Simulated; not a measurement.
## By hand: energy of forming a diamond cell with a neutral vacancy from graphite

We look at the energy of forming a small cell of C (diamond, Fd-3m) with one neutral vacancy from graphite. It includes the energy difference between diamond and graphite for all seven atoms, so it isn't the vacancy's formation energy in diamond alone. Reaction: 7 C (graphite) → cell A. A negative value means that the right-hand side lies lower.

A: a supercell of 8 sites of C (diamond, Fd-3m) with one empty C site amid 4 C; spin state with PBE: run without spin. Each vacancy lies only 3.56 Å from its periodic images and interacts strongly with them, so the energies hold for this dense array, not for an isolated vacancy. Spin-polarised states, which may lie lower, weren't tried.

The program with PAW potentials; structures come from PBE+D3(BJ) relaxations, nuclei static, no net charge. The program runs with its PAW set soft_1. Other levels take these structures. The lattices are those relaxed with PBE+D3(BJ), so at other levels the solids can be strained, which adds to the spread. A dispersion term (D3(BJ), or D4 for r2SCAN) was computed beside these levels and is taken off wherever the name lacks it. Cell A has symmetry P-43m and got no random move, so less symmetric positions, which may lie lower, weren't tried.

Total energies of the cells in eV, at zero smearing width. They compare only within one column; the weights balance every element.

```csv
cell,atoms,weight,PBE,PBEsol
A: C:V_C,7,+1,-1750.32182,-1721.19165
C (graphite),4,−7/4,-1003.71747,-986.75990
```

PBE: (-1750.32182) − 7/4 × (-1003.71747) = 6.184 eV.

PBEsol: (-1721.19165) − 7/4 × (-986.75990) = 5.638 eV.

What follows from the PBE value: Per mole of the reaction as written, 6.184 eV × 96.485 = 596.7 kJ.
